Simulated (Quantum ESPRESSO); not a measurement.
Output of a Quantum ESPRESSO run (abridged):

```
     G-vector sticks info
     --------------------
     sticks:   dense  smooth     PW     G-vecs:    dense   smooth      PW
     Sum         703     571    163                48337    34669    5563

     bravais-lattice index     =            0
     lattice parameter (alat)  =       7.1740  a.u.
     unit-cell volume          =    1014.1975 (a.u.)^3
     number of atoms/cell      =            4
     number of atomic types    =            1
     number of electrons       =        44.00
     number of Kohn-Sham states=           26
     kinetic-energy cutoff     =      40.0000  Ry
     charge density cutoff     =     200.0000  Ry
     scf convergence threshold =      1.0E-10
     mixing beta               =       0.7000
     number of iterations used =            8  plain     mixing
     Exchange-correlation= SLA  PW   PBE  PBE
                           (   1   4   3   4   0   0   0)

     crystal axes: (cart. coord. in units of alat)
               a(1) = (   1.000000   0.000000   0.000000 )
               a(2) = (  -0.500000   0.866025   0.000000 )
               a(3) = (   0.000000   0.000000   3.171833 )

     reciprocal axes: (cart. coord. in units 2 pi/alat)
               b(1) = (  1.000000  0.577350 -0.000000 )
               b(2) = (  0.000000  1.154701  0.000000 )
               b(3) = (  0.000000 -0.000000  0.315275 )

     ./la_pbe_v1.uspp.F.UPF
     Pseudo is Ultrasoft + core correction, Zval = 11.0
     Using radial grid of  995 points,  8 beta functions with:
     Q(r) pseudized with  8 coefficients,  rinner =    1.700   1.700   1.700
                                                       1.700   1.700   1.700
                                                       1.700

     atomic species   valence    mass     pseudopotential
     La               11.00   138.90550     La( 1.00)

     No symmetry found

   Cartesian axes

     site n.     atom                  positions (alat units)
         1        La     tau(   1) = (   0.0025670   0.0038625   0.0014590  )
         2        La     tau(   2) = (  -0.0045175   0.0024032   1.5879178  )
         3        La     tau(   3) = (   0.0017550   0.5778347   0.7884859  )
         4        La     tau(   4) = (   0.5001950   0.2819259   2.3798863  )

     number of k points=    50  Methfessel-Paxton smearing, width (Ry)=  0.0037
                       cart. coord. in units 2pi/alat
        k(    1) = (   0.0000000   0.0000000   0.0000000), wk =   0.0204082
        k(    2) = (   0.0000000   0.0000000  -0.1576376), wk =   0.0204082
        k(    3) = (   0.0000000   0.1649572   0.0000000), wk =   0.0408163
   [... 47 lines left out ...]

     Dense  grid:    48337 G-vectors     FFT dimensions: (  36,  36, 108)

     Smooth grid:    34669 G-vectors     FFT dimensions: (  30,  30,  96)

     Initial potential from superposition of free atoms

     starting charge      43.8717, renormalised to      44.0000

     negative rho (up, down):  2.771E-01 0.000E+00

     Self-consistent Calculation

     iteration #  1     ecut=    40.00 Ry     beta= 0.70
     Davidson diagonalization with overlap
     ethr =  1.00E-02,  avg # of iterations =  2.0

     Threshold (ethr) on eigenvalues was too large:
     Diagonalizing with lowered threshold

     Davidson diagonalization with overlap
     ethr =  4.03E-05,  avg # of iterations =  5.3

     negative rho (up, down):  2.321E-01 0.000E+00

     total energy              =    -410.27022908 Ry
     estimated scf accuracy    <       0.02588206 Ry

     iteration #  2     ecut=    40.00 Ry     beta= 0.70
     Davidson diagonalization with overlap
     c_bands:  1 eigenvalues not converged
     ethr =  5.88E-05,  avg # of iterations =  8.0

     negative rho (up, down):  2.300E-01 0.000E+00

     total energy              =    -410.21491135 Ry
     estimated scf accuracy    <       1.05102692 Ry

     iteration #  3     ecut=    40.00 Ry     beta= 0.70
     Davidson diagonalization with overlap
     c_bands:  1 eigenvalues not converged
     c_bands:  1 eigenvalues not converged
     ethr =  5.88E-05,  avg # of iterations =  9.4

     negative rho (up, down):  2.147E-01 0.000E+00

     total energy              =    -410.26864277 Ry
     estimated scf accuracy    <       0.18532021 Ry

   [... 13 blocks of this kind left out ...]

     iteration # 17     ecut=    40.00 Ry     beta= 0.70
     Davidson diagonalization with overlap
     ethr =  7.32E-11,  avg # of iterations =  1.0

     negative rho (up, down):  2.086E-01 0.000E+00

     total energy              =    -410.27753990 Ry
     estimated scf accuracy    <          9.4E-09 Ry

     iteration # 18     ecut=    40.00 Ry     beta= 0.70
     Davidson diagonalization with overlap
     ethr =  2.13E-11,  avg # of iterations =  3.6

     negative rho (up, down):  2.086E-01 0.000E+00

     End of self-consistent calculation

          k = 0.0000 0.0000 0.0000 (  4347 PWs)   bands (ev):

   -21.8536 -21.7556 -21.7476 -21.6454  -6.1776  -5.5326  -5.5052  -5.0214
    -5.0157  -4.9276  -4.9251  -4.9165  -4.9131  -4.8213  -4.8171  -4.7693
     7.8709   9.2101   9.2215   9.3457  11.6316  11.7802  12.3100  12.3128
    12.3688  12.3726

          k = 0.0000 0.0000-0.1576 (  4330 PWs)   bands (ev):

   -21.8268 -21.8213 -21.6834 -21.6707  -5.9965  -5.9878  -5.0128  -4.9970
    -4.9942  -4.9895  -4.9862  -4.9823  -4.8568  -4.8546  -4.8444  -4.8415
     8.3291   8.3322   9.4183   9.4240  11.9541  11.9823  12.3760  12.3765
    12.3889  12.3924

   [... 48 blocks of this kind left out ...]

     the Fermi energy is    11.0833 ev

!    total energy              =    -410.27753990 Ry
     estimated scf accuracy    <          9.2E-11 Ry
     smearing contrib. (-TS)   =      -0.00021550 Ry
     internal energy E=F+TS    =    -410.27732440 Ry

     The total energy is F=E-TS. E is the sum of the following terms:
     one-electron contribution =     -21.80788934 Ry
     hartree contribution      =      29.22013685 Ry
     xc contribution           =    -196.86262388 Ry
     ewald contribution        =    -220.82694804 Ry

     convergence has been achieved in  18 iterations

     negative rho (up, down):  2.086E-01 0.000E+00

     Forces acting on atoms (cartesian axes, Ry/au):

     atom    1 type  1   force =    -0.00033321   -0.00016301   -0.00102424
     atom    2 type  1   force =     0.00037076   -0.00001871   -0.00119205
     atom    3 type  1   force =    -0.00005046   -0.00005523    0.00226875
     atom    4 type  1   force =     0.00001291    0.00023695   -0.00005245

     Total force =     0.002821     Total SCF correction =     0.000032

     negative rho (up, down):  2.086E-01 0.000E+00
          total   stress  (Ry/bohr**3)                   (kbar)     P=       -1.91
  -0.00003915   0.00000037  -0.00000009           -5.76        0.05       -0.01
   0.00000037  -0.00004434   0.00000010            0.05       -6.52        0.01
  -0.00000009   0.00000010   0.00004444           -0.01        0.01        6.54

   JOB DONE.
```

### Question
Reconstruct the input of this run.

### Answer
Other spellings and defaults could give the same log, and not every line can be read from it. The input that was run (DFT, PBE, plane waves, GBRV 1.5 ultrasoft (PBE) pseudopotentials):

```fortran
&CONTROL
 calculation = 'scf',
 prefix = 'la',
 outdir = './out',
 pseudo_dir = './',
 tprnfor = .true.,
 tstress = .true.,
/
&SYSTEM
 ibrav = 0,
 nat = 4,
 ntyp = 1,
 ecutwfc = 40,
 ecutrho = 200,
 occupations = 'smearing',
 smearing = 'methfessel-paxton',
 degauss = 0.0036749,
/
&ELECTRONS
 conv_thr = 1.0d-10,
/
ATOMIC_SPECIES
La   138.9055  la_pbe_v1.uspp.F.UPF
CELL_PARAMETERS {bohr}
   7.1739861842     0.0000000000     0.0000000000
  -3.5869930921     6.2128544697     0.0000000000
   0.0000000000     0.0000000000    22.7546835954
ATOMIC_POSITIONS {crystal}
La    0.0047970000    0.0044600000    0.0004600000
La   -0.0031300000    0.0027750000    0.5006310000
La    0.3353680000    0.6672260000    0.2485900000
La    0.6629650000    0.3255400000    0.7503190000
K_POINTS {automatic}
7 7 2  0 0 0
```

The starting cell comes from a database of computed structures (which also holds hypothetical and non-ambient phases and stackings), without a prior relaxation at this level. Its atoms were displaced at random from the sites of space group no. 194.
